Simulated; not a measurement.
Phonon-limited resistivity of ScCd (Pm-3m) against temperature in μΩ·cm, PBEsol, DFPT electron-phonon coupling, linearised Boltzmann equation, harmonic crystal at a fixed cell.

```json
[
 {"T": "50 K", "ρ": "1.77"},
 {"T": "77 K", "ρ": "[?]"},
 {"T": "100 K", "ρ": "5.9"},
 {"T": "150 K", "ρ": "[?]"},
 {"T": "200 K", "ρ": "14.4"},
 {"T": "250 K", "ρ": "18.5"},
 {"T": "273 K", "ρ": "[?]"},
 {"T": "300 K", "ρ": "23"},
 {"T": "350 K", "ρ": "27"},
 {"T": "400 K", "ρ": "31"}
]
```

What belongs in the gaps?


- 77 K, ρ: 3.9
- 150 K, ρ: 10.2
- 273 K, ρ: 20

A metal at this level (no band gap). Only scattering by harmonic phonons is included (no impurities, grain boundaries, electron-electron scattering or thermal expansion). Spin-orbit coupling is left out. Halving the electron mesh (24x24x24) moves the resistivity by up to 12 %. Smearing 0.20 eV; phonons on a 4x4x4 q mesh, which this run doesn't test and which matters most at low temperature.

Computed structure, not matched to a measured one here, so possibly hypothetical: ScCd (Pm-3m).
